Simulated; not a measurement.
ZnTe/CdSe zinc blende (001) superlattice Cd5Zn7Se6Te6 on InP, with like interfaces (CdSe held in this type, which need not be the stable form), space group P-4m2.

```yaml
crystal:
  lattice:
    - [4.21475, 0.00000, 0.00000]
    - [0.00000, 4.21475, 0.00000]
    - [0.00000, 0.00000, 38.22789]
  atoms:
    - { symbol: Zn, position: [0.00000, 0.00000, 0.99802] }
    - { symbol: Te, position: [0.50000, 0.00000, 0.03985] }
    - { symbol: Zn, position: [0.50000, 0.50000, 0.08159] }
    - { symbol: Te, position: [0.00000, 0.50000, 0.12348] }
    - { symbol: Zn, position: [0.00000, 0.00000, 0.16534] }
    - { symbol: Te, position: [0.50000, 0.00000, 0.20721] }
    - { symbol: Zn, position: [0.50000, 0.50000, 0.24908] }
    - { symbol: Te, position: [0.00000, 0.50000, 0.29095] }
    - { symbol: Zn, position: [0.00000, 0.00000, 0.33282] }
    - { symbol: Te, position: [0.50000, 0.00000, 0.37468] }
    - { symbol: Zn, position: [0.50000, 0.50000, 0.41657] }
    - { symbol: Te, position: [0.00000, 0.50000, 0.45832] }
    - { symbol: Zn, position: [0.00000, 0.00000, 0.50015] }
    - { symbol: Se, position: [0.50000, 0.00000, 0.53591] }
    - { symbol: Cd, position: [0.50000, 0.50000, 0.57883] }
    - { symbol: Se, position: [0.00000, 0.50000, 0.62137] }
    - { symbol: Cd, position: [0.00000, 0.00000, 0.66396] }
    - { symbol: Se, position: [0.50000, 0.00000, 0.70652] }
    - { symbol: Cd, position: [0.50000, 0.50000, 0.74908] }
    - { symbol: Se, position: [0.00000, 0.50000, 0.79165] }
    - { symbol: Cd, position: [0.00000, 0.00000, 0.83420] }
    - { symbol: Se, position: [0.50000, 0.00000, 0.87679] }
    - { symbol: Cd, position: [0.50000, 0.50000, 0.91933] }
    - { symbol: Se, position: [0.00000, 0.50000, 0.96226] }
```

All values below come from PBE (plane waves to 420 eV, PAW). Spin–orbit coupling is left out; with elements this heavy it can move edges by tenths of an eV. Its k-point mesh 6×6×1, Fermi–Dirac width 0.01 eV.

### Question
List the levels next to the gap at Γ of this cell's own (folded) zone, from the top of the valence band (the table ends after a fixed count of bands, which can cut a degenerate set).

### Answer
| band | E − E_v (eV) |
|---|---|
| v4 | -0.259 |
| v3 | -0.259 |
| v2 | 0.000 |
| v1 | 0.000 |
| c1 | 0.375 |
| c2 | 1.194 |
| c3 | 1.433 |
| c4 | 2.256 |
